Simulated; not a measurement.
Consider a (0001) superlattice of 2 layers of MgTe and 6 of CdTe (both in the wurtzite type), in-plane lattice that of CdTe; the cell holds Mg2Te8Cd6 (MgTe and CdTe held in this type, which need not be the stable form).

Computed with PBE (plane waves to 420 eV, PAW). Scalar-relativistic, without spin–orbit coupling; with elements this heavy it can move edges by tenths of an eV. Its k-point mesh 6×6×1, Fermi–Dirac width 0.01 eV.

Q: Predict its period and gap.

A: 
```
Item                                                                                     Value
-----------------------------------------------------------------------  ---------------------
period                                                                                 30.40 Å
in-plane lattice vector                                                                4.675 Å
strain of bulk MgTe held on this lattice, in plane and along the normal  +1.42 %, then -1.18 %
PBE gap of the superlattice over the mesh and listed points off it                     0.84 eV
```
